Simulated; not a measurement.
Input and output of a relaxation of cell and atoms for ZrO2 (Pnma, 12 atoms in the cell).

Computed with r2SCAN, default PAW files made with PBE (plane waves).

```
CELL_PARAMETERS angstrom
      5.63274     0.00000     0.00000
      0.00000     3.38795     0.00000
      0.00000     0.00000     6.58922
ATOMIC_POSITIONS crystal
  Zr 0.75154 0.25000 0.10842
  Zr 0.24846 0.75000 0.89158
  Zr 0.74846 0.75000 0.60842
  Zr 0.25154 0.25000 0.39158
  O  0.97802 0.75000 0.34076
  O  0.02198 0.25000 0.65924
  O  0.52198 0.25000 0.84076
  O  0.47802 0.75000 0.15924
  O  0.86074 0.75000 0.92350
  O  0.13926 0.25000 0.07650
  O  0.63926 0.25000 0.42350
  O  0.36074 0.75000 0.57650
```

Reference input (self-consistent single point, DFT, r2SCAN, plane waves, default PAW files made with PBE): kpoints.mp_grid.grid = 3 5 3; kpoints.mp_grid.shift = 0.5 0.5 0.5; hamiltonian.xc = r2scan; hamiltonian.pseudopotentials = {kind: paw} (the program's default PAW files); scf.occupations.method = gaussian; scf.occupations.width = 0.02 eV. This run's input differs from it in these lines:

Input:
```diff
@@ -19,2 +19,4 @@
     - { symbol: O, position: [0.360740, 0.750000, 0.576500] }
+basis:
+  ecutwfc: 700.0
 kpoints:
@@ -31,2 +33,4 @@
     width: 0.02
+relax:
+  cell: {}
 output:
```

Output (repeated stretches shortened):

```
   [... SCF lines of the steps left out ...]
relax step   1: F+E_penalty+E_count = -21351.76636569 eV  Δ(F+E_penalty+E_count) = +0.000e0 eV  max|allowed force component| = 2.060e-1 eV/Å  Δτ_max = 0.0000 Å  P = -9.062 GPa  Ω = 125.745 Å³  (7 SCF iters, dr2 threshold 1.00e-7 eV, accepted)
relax step   2: F+E_penalty+E_count = -21351.86822441 eV  Δ(F+E_penalty+E_count) = -1.019e-1 eV  max|allowed force component| = 1.860e-1 eV/Å  Δτ_max = 0.0166 Å  P = +3.718 GPa  Ω = 119.735 Å³  energy of the carried Pulay correction = +1.404e-3 eV  [...]
   [... lines left out ...]
relax step   5: F+E_penalty+E_count = -21351.89391015 eV  Δ(F+E_penalty+E_count) = -4.554e-4 eV  max|allowed force component| = 9.086e-3 eV/Å  Δτ_max = 0.0047 Å  P = -0.011 GPa  Ω = 121.373 Å³  energy of the carried Pulay correction = +1.014e-3 eV  [...]
relax step   6: F+E_penalty+E_count = -21351.89300146 eV  Δ(F+E_penalty+E_count) = +9.087e-4 eV  max|allowed force component| = 9.078e-3 eV/Å  Δτ_max = 0.0000 Å  P = -0.017 GPa  Ω = 121.373 Å³  stress off target by 3.40e-2 GPa  SCF on the basis [...]
basis re-selected at this cell: Δ(F+E_penalty+E_count) = +9.087e-4 eV, ΔP = -0.006 GPa vs the last step
the relaxation is at rest under the 8 symmetry operations that the run kept from its start: a minimum is not shown …
Stability not checked: this state was not tested for a lower state beside it, because too few of the mixer's solves of this state at the end of the SCF gave a …
Free energy (F): -21351.893001 eV
Internal energy: -21351.893001 eV  (E = F + TS)
   [... lines left out ...]
Fermi energy:    15.016594 eV
  cell:  # Å, volume = 121.3726 Å³
   [... lines left out ...]
    - { symbol: O, position: [0.47679794432092754, 0.7500000000000001, 0.16000079836384345] }
    - { symbol: O, position: [0.8606330709363978, 0.7500000000000001, 0.9242416232932851] }
    - { symbol: O, position: [0.1393669290636022, 0.25, 0.07575837670671488] }
    - { symbol: O, position: [0.6393669290636022, 0.25, 0.424241623293285] }
    - { symbol: O, position: [0.36063307093639785, 0.7500000000000001, 0.5757583767067149] }
```

The run converged. 

Summary of the result:
* **Free energy E − TS (on the zero of these files)**: -21351.8930 eV
* **Top of the valence band (on the code's own zero)**: 13.09 eV
* **Gap on the k-point mesh**: 3.84 eV
* **Pressure**: -0.02 GPa
* **Largest force (vector length)**: 0.009 eV/Å
* **Final cell**: a = 5.5755 Å, b = 3.3499 Å, c = 6.4984 Å, α = β = γ = 90.00°
* **Final volume per atom**: 10.11 Å³
* **Relaxation steps**: 6

The starting cell comes from a database of computed structures (which also holds hypothetical and non-ambient phases and stackings), without a prior relaxation at this level. The relaxation keeps the symmetry of its start, so its end need not be a minimum. The program's pressure includes its estimate of the finite-basis (Pulay) stress. The shifted mesh does not hold Γ, so a gap read on it misses any band edge there.

Cost on one core of a shared machine: roughly 2 min.
